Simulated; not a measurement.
**Hypothetical rock salt GaAs: response to strain**

The parent structure is GaAs in the rock salt structure (space group Fm-3m, No. 225; a = 5.316 Å; a hypothetical phase, not in the database extracts checked; relaxed with 0.1 eV smearing). Axes: x, y, z lie along the cube axes.

Strains are applied to the cell and any free atomic positions relax; under biaxial strain the out-of-plane vector relaxes too.

All numbers come from PBE-D3(BJ) (PAW, no SOC).

Notes on the quantities. pressure: mean of the normal stresses, compression positive.

| case | pressure | shortest interatomic distance | space group |
|---|---|---|---|
| base | 0.0 GPa | 2.658 Å | Fm-3m (No. 225) |
| biaxial strain −2.20 %, plane normal [001], relaxed out of plane | 3.0 GPa | 2.600 Å | I4/mmm (No. 139) |
| biaxial strain −1.28 %, plane normal [111], relaxed out of plane | … | … | R-3m (No. 166) |
| isotropic strain +1.28 % | … | 2.692 Å | Fm-3m (No. 225) |
| uniaxial strain ε_yy = +0.79 % | -0.6 GPa | 2.658 Å | I4/mmm (No. 139) |

Q: Estimate the withheld entries. The [111] row can't be scaled from the [001] row: its out-of-plane relaxation also depends on the shear stiffness C44, which the other rows don't fix.

A: 
- biaxial strain −1.28 %, plane normal [111], relaxed out of plane, pressure: 0.6 GPa
- biaxial strain −1.28 %, plane normal [111], relaxed out of plane, shortest interatomic distance: 2.652 Å
- isotropic strain +1.28 %, pressure: -2.8 GPa

No phonon test of stability was made. The base started in Pnma and relaxed to Fm-3m at this level. The final runs are not spin-polarised.
